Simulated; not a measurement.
Band offsets of ZnO less AlN at a (10-10) junction, both in the wurtzite type on the lattice of AlN, plain interfaces, from a 4/4 superlattice relaxed at PBE. Every level ran on that geometry; hybrids on coarser meshes.

Methods: PBE (plane waves to 420 eV, PAW); r2SCAN (plane waves to 500 eV, PAW); HSE06 (plane waves to 420 eV, PAW). Geometries and values that name no level are of the first. No spin–orbit coupling; PBE gaps are too small against experiment. Its k-point mesh 8×5×1, Fermi–Dirac width 0.01 eV. HSE06 ran on meshes of its own (6×4×4); its edges and gaps are taken over the mesh and over extra points off it, mostly where PBE has its edges.

| level | valence offset (eV) | conduction offset (eV) | alignment |
|---|---|---|---|
| PBE | -0.04 | -3.35 | – |
| r2SCAN | -0.11 | -3.61 | type II |
| HSE06 edges, PBE line-up | (withheld) | (withheld) | (withheld) |

Problem. Some entries are withheld; supply them.

Solution. 
- HSE06 edges, PBE line-up, valence offset (eV): -0.41
- HSE06 edges, PBE line-up, conduction offset (eV): -3.36
- HSE06 edges, PBE line-up, alignment: type II

Against the last row, PBE's valence offset differs by +0.37 eV and its conduction offset by +0.01 eV (PBE less that row).
